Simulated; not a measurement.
Point defect F_O in rutile GeO2

These are PBE, PAW (plane waves to 420 eV) values and carry that method's errors. Cell: 72 sites, 2×2×3; final energies on a 2×2×2 shifted mesh. Site at the start: the O site. For charge +1 a point-charge image correction with potential alignment at far atoms is given; none is given for charge −1, whose added electrons sit in the conduction band. Dielectric constants: PBE linear response of the host. A cell of this size leaves errors of a few tenths of an eV.  Spin–orbit coupling is left out. Each state is the lowest found from its start.

```json
[
 {"charge": "+1", "moment (μB)": "not spin-polarised", "largest move off a lattice site (Å)": "0.19", "image correction with alignment (eV)": "0.12"},
 {"charge": "0*", "moment (μB)": "quenched", "largest move off a lattice site (Å)": "0.19", "image correction with alignment (eV)": "–"},
 {"charge": "−1*", "moment (μB)": "not spin-polarised", "largest move off a lattice site (Å)": "0.18", "image correction with alignment (eV)": "–"}
]
```

* At this level the carrier isn't localised at the defect: at charge 0 electrons occupy the conduction band; at charge −1 electrons occupy the conduction band. Such a state is shallow or no state of the defect, and this cell gives it no level.

Starting moments that weren't kept: charge 0 began with 1 μB and ended with 0.0.

Flagged in the runs: a host whose relaxation on this sampling wasn't shown to rest, a strain field that reaches the edge of the cell.

All states together cost roughly 70 core-minutes.
